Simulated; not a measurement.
An input for Pd-slab alone, frozen as in the stack:

Input:
```yaml
crystal:
  lattice:
    - [7.526456982, 0.0, 0.0]
    - [-3.763228491, 6.518102947, 0.0]
    - [0.0, 0.0, 27.838]
  atoms:
    - { symbol: Pd, position: [0.333333333, 0.666666667, 0.434016544] }
    - { symbol: Pd, position: [0.189385272, 0.951768317, 0.433378304] }
    - { symbol: Pd, position: [0.476112435, 0.380998679, 0.432620019] }
    - { symbol: Pd, position: [0.762383044, 0.810614728, 0.433378304] }
    - { symbol: Pd, position: [0.619001321, 0.095113756, 0.432620019] }
    - { symbol: Pd, position: [0.904886244, 0.523887565, 0.432620019] }
    - { symbol: Pd, position: [0.048231683, 0.237616956, 0.433378304] }
    - { symbol: Pd, position: [0.094456034, 0.47599163, 0.512430037] }
    - { symbol: Pd, position: [0.952990071, 0.761148474, 0.512217916] }
    - { symbol: Pd, position: [0.238851526, 0.191841597, 0.512217916] }
    - { symbol: Pd, position: [0.52400837, 0.618464405, 0.512430037] }
    - { symbol: Pd, position: [0.381535595, 0.905543966, 0.512430037] }
    - { symbol: Pd, position: [0.666666667, 0.333333333, 0.512114298] }
    - { symbol: Pd, position: [0.808158403, 0.047009929, 0.512217916] }
    - { symbol: Pd, position: [0.1428571, 0.7142857, 0.589762433] }
    - { symbol: Pd, position: [0.0, 0.0, 0.589421911] }
    - { symbol: Pd, position: [0.2857143, 0.4285714, 0.589762433] }
    - { symbol: Pd, position: [0.5714286, 0.8571429, 0.589762433] }
    - { symbol: Pd, position: [0.4285714, 0.1428571, 0.58959802] }
    - { symbol: Pd, position: [0.7142857, 0.5714286, 0.58959802] }
    - { symbol: Pd, position: [0.8571429, 0.2857143, 0.58959802] }
    - { symbol: Pd, position: [0.333333333, 0.666666667, 0.668827668] }
    - { symbol: Pd, position: [0.1904762, 0.952381, 0.668682412] }
    - { symbol: Pd, position: [0.4761905, 0.3809524, 0.668737248] }
    - { symbol: Pd, position: [0.7619048, 0.8095238, 0.668682412] }
    - { symbol: Pd, position: [0.6190476, 0.0952381, 0.668737248] }
    - { symbol: Pd, position: [0.9047619, 0.5238095, 0.668737248] }
    - { symbol: Pd, position: [0.047619, 0.2380952, 0.668682412] }
  symmetry: { detect: true }
basis:
  ecutwfc: 420
  ecutrho_ratio: 4
  xc_grid: 2
kpoints:
  mp_grid: { grid: [5, 5, 1] }
hamiltonian:
  xc: pbe
  dispersion: d3bj
  pseudopotentials: { kind: paw }
scf:
  n_extra_bands: 61
  occupations: { method: fermi_dirac, width: 0.05 }
output:
  forces: true
  eigenvalues: true
efield:
  axis: 3
  dipole_correction: true
```

Calculation: PBE+D3(BJ) (plane waves to 420 eV, PAW). Spin–orbit coupling is left out. Its k-point mesh 5×5×1, Fermi–Dirac width 0.05 eV. A dipole correction is on.

Question: Write the closing report of this run, without the band table and long remarks, to eight decimals at most.

Answer: 
```
SCF converged after 11 iterations
Free energy (F): -195244.510945 eV
Harris-Foulkes:  -195244.510945 eV  (|F-HF|=7.26e-8)
Internal energy: -195243.880021 eV  (E = F + TS)
E sigma→0 (E₀):  -195244.195483 eV
Entropy (-TS):   -0.630924 eV (-22.533 meV/atom)
Fermi energy:    2.372979 eV
Dipole field:    D = 0.000012 V/Å  (p = 0.000089 e·Å, saw-weighted, corrected)
Work function:   Φ+ = 5.1749 eV   Φ− = 5.1752 eV
Levels:          The Fermi level and band energies are counted from a zero that moves with the ramp; work functions are not
--- Per-component energies (eV) ---
  E_band       = -12436.706108
  E_kinetic    = 14361.056919
  E_local      = -1095711.202086  (includes V_loc(G=0)·N_el)
  E_nonlocal   = 6093.679505
  E_hartree    = 538974.398755
  E_xc         = -4700.446778
  E_vxc        = -5893.770424  (∫ρ·V_xc dr)
  E_paw        = -105013.942671  (= ΣΔE_a)
  E_vpaw       = -9235.312141  (= ΣTr[D̂ρ^β])
  E_aug_tail   = 0.005740  (compensation charges beyond the density's cutoff)
  E_efield     = 0.000000  (sawtooth field / dipole correction)
  E_vefield    = -0.000038  (∫n·V_field dr)
  E_ewald      = 450765.887738
  E_disp       = -13.317143  (pairwise vdW)
  E_smearing   = -0.630924  (= −TS)
  E_closure    = 0.000000  (closes the sum)
  Σ components = -195244.510945   (vs F -195244.510945, Δ=0.00e0)
--- Forces (eV/Å), atoms counted from 1 ---
  atom   1  Pd    0.00000000    0.00000000    -0.07210956
  atom   2  Pd     0.04139483     0.02420733    -0.01144537
  atom   3  Pd     0.02047562     0.00628333     0.07192196
  atom   4  Pd     0.00026675    -0.04795263    -0.01144537
  atom   5  Pd    -0.01567933     0.01459074     0.07192196
  atom   6  Pd    -0.00479628    -0.02087407     0.07192196
  atom   7  Pd    -0.04166157     0.02374531    -0.01144537
  atom   8  Pd     0.00385131    -0.00853987    -0.04197481
  atom   9  Pd    -0.03430765     0.01616751    -0.01562340
  atom  10  Pd     0.00315235    -0.03779505    -0.01562340
  atom  11  Pd     0.00547009     0.00760527    -0.04197481
  atom  12  Pd    -0.00932140     0.00093460    -0.04197481
  atom  13  Pd     0.00000000     0.00000000    -0.06597500
  atom  14  Pd     0.03115530     0.02162754    -0.01562340
  atom  15  Pd     0.00913961     0.00374889     0.01525479
  atom  16  Pd     0.00000000    0.00000000     0.04371723
  atom  17  Pd    -0.00781644     0.00604069     0.01525479
  atom  18  Pd    -0.00132317    -0.00978958     0.01525479
  atom  19  Pd    -0.00646157     0.01552774     0.02932463
  atom  20  Pd     0.01667820    -0.00216798     0.02932463
  atom  21  Pd    -0.01021663    -0.01335976     0.02932463
  atom  22  Pd     0.00000000    0.00000000    -0.00885401
  atom  23  Pd    -0.00874838     0.00608294    -0.00464014
  atom  24  Pd     0.00787849    -0.00447720    -0.00841387
  atom  25  Pd     0.00964217     0.00453485    -0.00464014
  atom  26  Pd    -0.00006187     0.00906157    -0.00841387
  atom  27  Pd    -0.00781661    -0.00458437    -0.00841387
  atom  28  Pd    -0.00089379    -0.01061778    -0.00464014
  max |Σ_I F_I| component: 9.91e-6 eV/Å
```

Cost: around 6 core-minutes (rough).
